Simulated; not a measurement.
Start from Pd in the simple cubic structure (space group Pm-3m, No. 221; a = 2.567 Å; a hypothetical phase, not in the database extracts checked; relaxed with 0.1 eV smearing). Axes: x, y, z lie along the cube axes.

Method: PBEsol, no spin-orbit coupling.

Base values:

```
Quantity                         Value
-----------------------------  -------
Shortest interatomic distance  2.567 Å
```

One thing is altered: uniaxial stress, 5 GPa tension along x; all other stress components relax to zero.

Problem. Estimate the effect on the energy relative to the base.

Solution. The energy grows by 4.2 meV/atom.

Problem. Estimate the effect on the strain response.

Solution. The strain response (xx, yy, zz) is (+1.55, −0.15, −0.15) %.

The shortest interatomic distance, now along y and z, accordingly decreases by 0.004 Å to 2.563 Å.

Stability under load was not tested beyond the relaxation. All final runs are without spin polarisation. Pd has a high density of states at the Fermi level and may be magnetic at this level.
